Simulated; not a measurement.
Amorphous Sn₂₆O₃₀, 56 atoms at 5.26 g/cm³, one PBE-relaxed geometry, zone centre. Methods: PBE, scalar-relativistic without spin-orbit coupling; r2SCAN, scalar-relativistic without spin-orbit coupling; HSE06, scalar-relativistic without spin-orbit coupling. Plane waves to 420 eV (r2SCAN 500 eV); exact exchange is cut at the cell's faces. With all tin counted as Sn²⁺, 8 holes would be left over, but some tin as Sn⁴⁺ can balance the charge. The level spacing at the Fermi energy may still part defect states rather than band edges. All rungs ran without spin polarisation.

A CHGNet melt-quench gave the starting glass, which DFT then relaxed. O atoms were pushed apart under 1.9 Å during the dynamics, to hinder bonds among them. The hot cell started wider than the set density and was brought back towards it in steps. It is the lowest in DFT energy of 2 quenches. It is a model cell: composition and starting density were chosen by hand, and all elements were melted together. No dispersion term was used. Its density started from a set value of 5.90 and ended at 5.26 g/cm³. The simulated quench (nominally 120 K/ps over its main leg) is rapid and tends to freeze in more defects than a deposited or slowly cooled glass has. Values belong to this one cell and scatter from quench to quench. The volume was free in the relaxation, at fixed shape. Stress components on the final sampling reach 1.0 GPa. On a 2×2×2 Γ-centred mesh force components of up to 0.15 eV/Å stay, since the relaxation ran on the zone centre alone.

The relaxation ran on the zone centre alone. At PBE the level spacing at the Fermi energy is 1.37 eV on a 2×2×2 Γ-centred mesh, and the spacing at the zone centre alone 1.52 eV.

Problem. What zone-centre spacing does r2SCAN give, roughly?

Solution. 1.71 eV (+0.19 eV against PBE).

Problem. What zone-centre spacing does HSE06 give, roughly?

Solution. 2.16 eV (+0.64 eV against PBE).

The highest filled and the lowest empty state spread over these numbers of atoms (participation numbers): PBE: 17.0 and 23.7; r2SCAN: 15.6 and 21.6; HSE06: 14.6 and 20.7.
